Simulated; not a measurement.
A structure of (SiC)7/(AlN)7 wurtzite (11-20) superlattice on SiC (SiC held in this type, which need not be the stable form) off equilibrium:

```xyz
56
Lattice="5.3553 0.0000 0.0000 0.0000 5.0742 0.0000 0.0000 0.0000 21.7944" Properties=species:S:1:pos:R:3 pbc="T T T"
Si     0.0000     0.0000     0.0000
C      0.0000     1.9079     0.0000
Si     3.5702     2.5371     0.0000
C      3.5702     4.4450     0.0000
Si     2.6777     0.0000     1.5460
C      2.6777     1.9079     1.5460
Si     0.8926     2.5371     1.5460
C      0.8926     4.4450     1.5460
Si     0.0000     0.0000     3.0919
C      0.0000     1.9079     3.0919
Si     3.5702     2.5371     3.0919
C      3.5702     4.4450     3.0919
Si     2.6777     0.0000     4.6379
C      2.6777     1.9079     4.6379
Si     0.8926     2.5371     4.6379
C      0.8926     4.4450     4.6379
Si     0.0000     0.0000     6.1839
C      0.0000     1.9079     6.1839
Si     3.5702     2.5371     6.1839
C      3.5702     4.4450     6.1839
Si     2.6777     0.0000     7.7298
C      2.6777     1.9079     7.7298
Si     0.8926     2.5371     7.7298
C      0.8926     4.4450     7.7298
Si     0.0000     0.0000     9.2758
C      0.0000     1.9079     9.2758
Si     3.5702     2.5371     9.2758
C      3.5702     4.4450     9.2758
Al     2.6777     0.0000    10.8325
N      2.6777     1.9079    10.8325
Al     0.8926     2.5371    10.8325
N      0.8926     4.4450    10.8325
Al     0.0000     0.0000    12.4001
N      0.0000     1.9079    12.4001
Al     3.5702     2.5371    12.4001
N      3.5702     4.4450    12.4001
Al     2.6777     0.0000    13.9676
N      2.6777     1.9079    13.9676
Al     0.8926     2.5371    13.9676
N      0.8926     4.4450    13.9676
Al     0.0000     0.0000    15.5351
N      0.0000     1.9079    15.5351
Al     3.5702     2.5371    15.5351
N      3.5702     4.4450    15.5351
Al     2.6777     0.0000    17.1027
N      2.6777     1.9079    17.1027
Al     0.8926     2.5371    17.1027
N      0.8926     4.4450    17.1027
Al     0.0000     0.0000    18.6702
N      0.0000     1.9079    18.6702
Al     3.5702     2.5371    18.6702
N      3.5702     4.4450    18.6702
Al     2.6777     0.0000    20.2377
N      2.6777     1.9079    20.2377
Al     0.8926     2.5371    20.2377
N      0.8926     4.4450    20.2377
```

Computed with PBE (plane waves to 420 eV, PAW). No spin–orbit coupling. Its k-point mesh 5×5×1, Fermi–Dirac width 0.01 eV.

Question: What forces act on the atoms (eV/Å, in the order given), and what is the pressure?

Answer: 
```json
[
 {"atom": "Si1", "Fx": "-0.078", "Fy": "-0.038", "Fz": "-0.374"},
 {"atom": "C2", "Fx": "-0.843", "Fy": "-0.741", "Fz": "0.853"},
 {"atom": "Si3", "Fx": "0.078", "Fy": "-0.038", "Fz": "-0.374"},
 {"atom": "C4", "Fx": "0.843", "Fy": "-0.741", "Fz": "0.853"},
 {"atom": "Si5", "Fx": "0.212", "Fy": "-0.111", "Fz": "-0.127"},
 {"atom": "C6", "Fx": "-0.183", "Fy": "-0.062", "Fz": "-0.277"},
 {"atom": "Si7", "Fx": "-0.212", "Fy": "-0.111", "Fz": "-0.127"},
 {"atom": "C8", "Fx": "0.183", "Fy": "-0.062", "Fz": "-0.277"},
 {"atom": "Si9", "Fx": "-0.104", "Fy": "0.093", "Fz": "0.007"},
 {"atom": "C10", "Fx": "0.031", "Fy": "0.013", "Fz": "0.085"},
 {"atom": "Si11", "Fx": "0.104", "Fy": "0.093", "Fz": "0.007"},
 {"atom": "C12", "Fx": "-0.031", "Fy": "0.013", "Fz": "0.085"},
 {"atom": "Si13", "Fx": "0.066", "Fy": "-0.028", "Fz": "0.000"},
 {"atom": "C14", "Fx": "-0.034", "Fy": "-0.028", "Fz": "0.000"},
 {"atom": "Si15", "Fx": "-0.066", "Fy": "-0.028", "Fz": "0.000"},
 {"atom": "C16", "Fx": "0.034", "Fy": "-0.028", "Fz": "0.000"},
 {"atom": "Si17", "Fx": "-0.104", "Fy": "0.093", "Fz": "-0.007"},
 {"atom": "C18", "Fx": "0.031", "Fy": "0.013", "Fz": "-0.085"},
 {"atom": "Si19", "Fx": "0.104", "Fy": "0.093", "Fz": "-0.007"},
 {"atom": "C20", "Fx": "-0.031", "Fy": "0.013", "Fz": "-0.085"},
 {"atom": "Si21", "Fx": "0.212", "Fy": "-0.111", "Fz": "0.127"},
 {"atom": "C22", "Fx": "-0.183", "Fy": "-0.062", "Fz": "0.277"},
 {"atom": "Si23", "Fx": "-0.212", "Fy": "-0.111", "Fz": "0.127"},
 {"atom": "C24", "Fx": "0.183", "Fy": "-0.062", "Fz": "0.277"},
 {"atom": "Si25", "Fx": "-0.078", "Fy": "-0.038", "Fz": "0.374"},
 {"atom": "C26", "Fx": "-0.843", "Fy": "-0.741", "Fz": "-0.853"},
 {"atom": "Si27", "Fx": "0.078", "Fy": "-0.038", "Fz": "0.374"},
 {"atom": "C28", "Fx": "0.843", "Fy": "-0.741", "Fz": "-0.853"},
 {"atom": "Al29", "Fx": "-0.066", "Fy": "0.083", "Fz": "0.637"},
 {"atom": "N30", "Fx": "0.796", "Fy": "0.703", "Fz": "-0.669"},
 {"atom": "Al31", "Fx": "0.066", "Fy": "0.083", "Fz": "0.637"},
 {"atom": "N32", "Fx": "-0.796", "Fy": "0.703", "Fz": "-0.669"},
 {"atom": "Al33", "Fx": "-0.096", "Fy": "-0.044", "Fz": "0.082"},
 {"atom": "N34", "Fx": "0.242", "Fy": "0.171", "Fz": "0.246"},
 {"atom": "Al35", "Fx": "0.096", "Fy": "-0.044", "Fz": "0.082"},
 {"atom": "N36", "Fx": "-0.242", "Fy": "0.171", "Fz": "0.246"},
 {"atom": "Al37", "Fx": "0.169", "Fy": "-0.205", "Fz": "-0.001"},
 {"atom": "N38", "Fx": "0.113", "Fy": "0.154", "Fz": "-0.064"},
 {"atom": "Al39", "Fx": "-0.169", "Fy": "-0.205", "Fz": "-0.001"},
 {"atom": "N40", "Fx": "-0.113", "Fy": "0.154", "Fz": "-0.064"},
 {"atom": "Al41", "Fx": "0.077", "Fy": "-0.146", "Fz": "0.000"},
 {"atom": "N42", "Fx": "0.143", "Fy": "0.171", "Fz": "0.000"},
 {"atom": "Al43", "Fx": "-0.077", "Fy": "-0.146", "Fz": "0.000"},
 {"atom": "N44", "Fx": "-0.143", "Fy": "0.171", "Fz": "0.000"},
 {"atom": "Al45", "Fx": "0.169", "Fy": "-0.205", "Fz": "0.001"},
 {"atom": "N46", "Fx": "0.113", "Fy": "0.154", "Fz": "0.064"},
 {"atom": "Al47", "Fx": "-0.169", "Fy": "-0.205", "Fz": "0.001"},
 {"atom": "N48", "Fx": "-0.113", "Fy": "0.154", "Fz": "0.064"},
 {"atom": "Al49", "Fx": "-0.096", "Fy": "-0.044", "Fz": "-0.082"},
 {"atom": "N50", "Fx": "0.242", "Fy": "0.171", "Fz": "-0.246"},
 {"atom": "Al51", "Fx": "0.096", "Fy": "-0.044", "Fz": "-0.082"},
 {"atom": "N52", "Fx": "-0.242", "Fy": "0.171", "Fz": "-0.246"},
 {"atom": "Al53", "Fx": "-0.066", "Fy": "0.083", "Fz": "-0.637"},
 {"atom": "N54", "Fx": "0.796", "Fy": "0.703", "Fz": "0.669"},
 {"atom": "Al55", "Fx": "0.066", "Fy": "0.083", "Fz": "-0.637"},
 {"atom": "N56", "Fx": "-0.796", "Fy": "0.703", "Fz": "0.669"}
]
```

Pressure: 0.20 GPa.
